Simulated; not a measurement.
The parent structure is TlBiS2 (space group R-3m, No. 166; a = 4.157 Å, c = 22.334 Å (hexagonal axes)). Axes: x lies along a and z along c of the hexagonal cell.

Structures relaxed with DFT with PBE, PAW potentials and a 420 eV plane-wave cutoff, no spin-orbit coupling.

Base:

Simulated powder pattern, Co Kα, λ = 1.79026 Å (kinematic, ideal powder, no thermal factors, no anomalous dispersion; the 8 strongest lines at most, above 2 %, up to 2θ = 90°):

| 2θ (°) | I/Imax (%) | hkl |
|---|---|---|
| 27.83 | 30 | (006) |
| 30.29 | 71 | (012) |
| 34.42 | 100 | (104) |
| 47.87 | 39 | (018) |
| 51.02 | 34 | (110) |
| 59.11 | 26 | (116) |
| 63.00 | 19 | (024) |
| 80.42 | 18 | (1 1 12) |

After one change:

Simulated powder pattern, Co Kα, λ = 1.79026 Å (kinematic, ideal powder, no thermal factors, no anomalous dispersion; the 8 strongest lines at most, above 2 %, up to 2θ = 90°):

```csv
2θ (°),I/Imax (%)
27.00,32
30.20,70
34.12,100
46.96,40
51.02,34
58.66,26
62.81,18
78.87,18
```

Q: What was done to the base?
A) uniaxial strain ε_zz = +3.00 %
B) uniaxial strain ε_zz = +1.80 %
C) uniaxial strain ε_zz = +2.40 %
D) uniaxial strain ε_zz = +0.60 %

A: A, uniaxial strain ε_zz = +3.00 %. Its volume per atom is 28.69 Å³ against 27.86 Å³, and its space group is R-3m (No. 166).

No phonon test of stability was made.
